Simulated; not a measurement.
Base system: HgTe in the zinc blende structure (space group F-43m, No. 216).

```
CELL_PARAMETERS angstrom
      0.00000     3.28640     3.28640
      3.28640     0.00000     3.28640
      3.28640     3.28640     0.00000
ATOMIC_POSITIONS crystal
  Te 0.75000 0.75000 0.75000
  Hg 0.00000 0.00000 0.00000
```

The other end (x = 1) is CdTe in the zinc blende structure (space group F-43m, No. 216): 35.24 Å³/atom, gap 1.17 eV.

Computed with r2SCAN, spin-orbit coupling left out.

Before the change:

- Shortest interatomic distance: 2.846 Å

Perturbation: Cd replaces 66.7 % of the Hg, ordered in a cell of 6 atoms (starting symmetry I-4m2) and fully relaxed.

Starting cell:

```xyz
6
Lattice="0.0000 -3.2812 -3.2812 0.0000 -3.2812 3.2812 -9.8437 3.2812 0.0000" Properties=species:S:1:pos:R:3 pbc="T T T"
Te    -4.9219    -1.6406     1.6406
Te    -1.6406    -1.6406    -1.6406
Te    -8.2031    -1.6406    -1.6406
Cd     0.0000     0.0000     0.0000
Hg    -6.5625     0.0000     0.0000
Cd    -3.2812    -3.2812     0.0000
```

How does this affect the valence-band top at Γ and shortest interatomic distance?

The valence-band top at Γ (three highest levels, from the VBM) is 0.00, 0.00, -0.01 eV; the shortest interatomic distance drops by 0.009 Å (2.846 Å → 2.837 Å).

Each cell is one ordered arrangement of few atoms, which overstates ordering effects compared with a random alloy. Spin-orbit coupling, left out here, would split the three levels at the valence-band top far more than the ordering does. No phonon test of stability was made. All final runs are without spin polarisation. HgTe is a zero-gap semimetal with an inverted band order in reality too.
